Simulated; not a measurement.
Functionals compared on the (110) surface of ScAl3 in its 1x1 cell (cut with top plane 2 Al, bottom plane 2 Al), outermost plane spacing 1.45 Å in the ideal cut (one of several cuts of this face), with 2 Al a cell over the bulk's ratio, in the program (plane waves, PAW). The structure was relaxed with PBE; the other rows are single points on it. Cutoff 420 eV (500 eV for r2SCAN).

Slab: 18 atoms, Al14Sc4, 11.6 Å thick at the start; k 9x7x1, smearing 0.1 eV, dipole-corrected; all atoms relaxed; symmetry of the start imposed; no spin, no spin-orbit, no U. These notes are the PBE run's.

```tsv
functional	work function of the top face (eV)	rough cost of the single point
PBE	4.06	–
LDA	…	roughly 90 core-seconds
PBEsol	4.11	about 90 core-seconds (a rough figure)
RPBE	3.99	very roughly 90 core-seconds
r2SCAN	4.11	very roughly 2.7 core-minutes
```

**Question.** Complete the blanks.

**Answer.** 
- LDA, work function of the top face (eV): 4.23

The program is a first-principles code.
